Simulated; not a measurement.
## Effect of Co → Ga on Co3W

The reference is Co₃W (space group P6_3/mmc, No. 194; a = 5.046 Å, c = 4.045 Å; weakly magnetic (sensitive to the mesh)).

Perturbation: Ga takes the place of Co on all its sites; the structure is relaxed again.

Calculations: plane-wave PAW DFT at the PBEsol level (unnamed code 420 eV), without spin-orbit coupling. k-mesh 10×10×10 (Γ-centred); smearing 0.05 eV (Fermi–Dirac), for the changed cell.

```csv
quantity,base,changed,shift
volume per atom,11.15 Å³,15.11 Å³,+3.96 Å³
density,13.43 g/cm³,10.80 g/cm³,-2.63 g/cm³
c/a ratio,0.802,0.875,+0.0739
space group,P6_3/mmc (No. 194),P6_3/mmc (No. 194),–
band gap,zero,zero,–
```

Final structure:

```
Ga3W
1.0
    5.42263     0.00000     0.00000
   -2.71132     4.69614     0.00000
    0.00000     0.00000     4.74736
Ga W
6 2
Direct
  0.83194   0.66388   0.25000
  0.16806   0.33612   0.75000
  0.16806   0.83194   0.75000
  0.83194   0.16806   0.25000
  0.33612   0.16806   0.25000
  0.66388   0.83194   0.75000
  0.33333   0.66667   0.25000
  0.66667   0.33333   0.75000
```

Cost of the whole job for the changed cell (relaxation, final SCF and bands): roughly 7 core-minutes.

Other magnetic orders, which the real material may have, were not ruled out. No phonon test of stability was made. As relaxed here, Ga3W is a hypothetical phase, not in the database extracts checked. Starting moments died away, wholly or in part, for the base; another magnetic solution may exist. Spin-polarised in the final run: base; the other runs are not. Ga3W has a high density of states at the Fermi level and may be magnetic at this level.
